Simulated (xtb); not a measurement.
xtb 6.7.1, GFN2-xTB: Sr(F)(hfac)(dme), 32 atoms. The geometry is a generated start, not checked to be a minimum at this level.

method: GFN2-xTB
--acc: 1 (default)
--etemp (K): 300 (default)
detailed input (--input): none: ANC optimiser, Lindh (1995) Hessian, microcycle=20, maxdispl=1.0, hlow=0.01 (default)
basis functions: 101
valence electrons: 122

The structure is relaxed from this start with --opt LEVEL for the levels crude, sloppy, loose, lax, normal, tight, vtight, extreme, once each. Up to the end of the extreme run atoms move by at most 2.5 Å along an axis.

**Question.** Which level is enough to come within 1 meV of the tightest end point?

**Answer.** normal: 100 cycles against 117, ending 0.26 meV above.

```
level    cycles  energy above the extreme run (meV)  gradient norm (eV/Å)
-------  ------  ----------------------------------  --------------------
crude         1                                 270                  0.16
sloppy        1                                 270                  0.16
loose         1                                 270                  0.16
lax           4                                 270                  0.12
normal      100                                0.26                 0.027
tight       104                               0.070                0.0058
vtight      115                          under 0.01                0.0015
extreme     117                                   —                0.0012
```
